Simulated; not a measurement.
Consider the reaction energy. Reaction: K(BN)8 (P-3m1) + K (bcc) → 2 K(BN)4 (P-6m2). Negative: the products are lower in energy.

K(BN)4 (P-6m2), 9 atoms in the cell; this is a structure built by hand that this text hasn't matched to a measured one; metallic (partly filled levels) with PBE, k-point mesh 12×12×6 on the run's own vectors.
```
CELL_PARAMETERS angstrom
      5.01193     0.00000     0.00000
     -2.50597     4.34046     0.00000
      0.00000     0.00000     7.36736
ATOMIC_POSITIONS crystal
  B  0.16693 0.33386 0.50000
  N  0.33313 0.16656 0.50000
  B  0.16693 0.83307 0.50000
  N  0.33333 0.66667 0.50000
  B  0.66667 0.33333 0.50000
  N  0.83344 0.16656 0.50000
  B  0.66614 0.83307 0.50000
  N  0.83344 0.66687 0.50000
  K  0.00000 0.00000 0.00000
```

K(BN)8 (P-3m1), 17 atoms in the cell; this is a structure built by hand that this text hasn't matched to a measured one; metallic (partly filled levels) with PBE, k-point mesh 8×8×4 on the run's own vectors.
```
CELL_PARAMETERS angstrom
      5.01249     0.00000     0.00000
     -2.50625     4.34095     0.00000
      0.00000     0.00000    10.64862
ATOMIC_POSITIONS crystal
  B  0.16681 0.33362 0.34302
  N  0.33322 0.16661 0.34225
  N  0.16661 0.33322 0.65775
  B  0.33362 0.16681 0.65698
  B  0.16681 0.83319 0.34302
  N  0.33333 0.66667 0.34398
  N  0.16661 0.83339 0.65775
  B  0.33333 0.66667 0.65829
  B  0.66667 0.33333 0.34171
  N  0.83339 0.16661 0.34225
  N  0.66667 0.33333 0.65602
  B  0.83319 0.16681 0.65698
  B  0.66638 0.83319 0.34302
  N  0.83339 0.66678 0.34225
  N  0.66678 0.83339 0.65775
  B  0.83319 0.66638 0.65698
  K  0.00000 0.00000 0.00000
```

K (bcc, Im-3m), 1 atom in the cell, k-point mesh 16×16×16 on the run's own vectors. Conventional cell: a = 5.1737 Å, b = 5.1737 Å, c = 5.1737 Å, α = 90.00°, β = 90.00°, γ = 90.00°.

Computed with an electronic-structure code (plane waves, PAW), the program's default PAW set, cutoff 420 eV, 500 eV for r2SCAN. The structures are at rest with PBE+D3(BJ); other levels are single points on them. Neutral cells; Fermi-Dirac smearing of at most 0.10 eV in the solids, energies taken to zero width. The lattices are those relaxed with PBE+D3(BJ), so at other levels the solids can be strained, which adds to the spread. Larger cells are relaxed on a coarser mesh till forces fall under 0.03 eV/Å, which some starts already meet. A dispersion term (D3(BJ), or D4 for r2SCAN) was computed beside these levels and is taken off wherever the name lacks it. Nuclei at rest; no vibrational terms. Cells are local rest points, mostly with their start's symmetry.

Question: Estimate the value that PBE+D3(BJ) returns for this input.

Answer: 0.42 eV, for K(BN)8 (P-3m1) + K (bcc) → 2 K(BN)4 (P-6m2).

Question: How does the value move with the functional?

Answer: 
```tsv
Level	value (eV)	less PBE+D3(BJ)
PBE	0.17	-0.25
r2SCAN+D4	0.47	0.05
```

The levels span 0.30 eV, from PBE (0.17) to r2SCAN+D4 (0.47).

The program is an electronic-structure code.
